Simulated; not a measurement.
MoTe2 on MoTe2 (MoTe2 trigonal-prismatic (1H); facing atoms over hollows or bridges), space group P3m1.

The geometry comes from a PBE+D3(BJ) relaxation.

```xyz
6
Lattice="3.5036 0.0000 0.0000 -1.7518 3.0342 0.0000 0.0000 0.0000 28.3400" Properties=species:S:1:pos:R:3 pbc="T T T"
Te     1.7518     1.0114     8.9252
Mo     0.0000     2.0228    10.7418
Te     1.7518     1.0114    12.5542
Te     0.0000     0.0000    15.7840
Mo     1.7518     1.0114    17.6004
Te     0.0000     0.0000    19.4143
```

Calculation: PBE+D3(BJ) with spin-orbit coupling (plane waves to 420 eV, PAW). The runs are not spin-polarised. Its k-point mesh 9×9×1, Fermi–Dirac width 0.01 eV. A dipole correction is on.

### Question
List the levels next to the gap at Γ of this cell's own (folded) zone, from the top of the valence band (the table ends after a fixed count of bands, which can cut a degenerate set).

### Answer
| band | E − E_v (eV) |
|---|---|
| v8 | -0.926 |
| v7 | -0.926 |
| v6 | -0.852 |
| v5 | -0.852 |
| v4 | -0.822 |
| v3 | -0.822 |
| v2 | 0.000 |
| v1 | 0.000 |
| c1 | 2.556 |
| c2 | 2.556 |
| c3 | 2.705 |
| c4 | 2.705 |
| c5 | 2.905 |
| c6 | 2.905 |
| c7 | 3.051 |
| c8 | 3.051 |
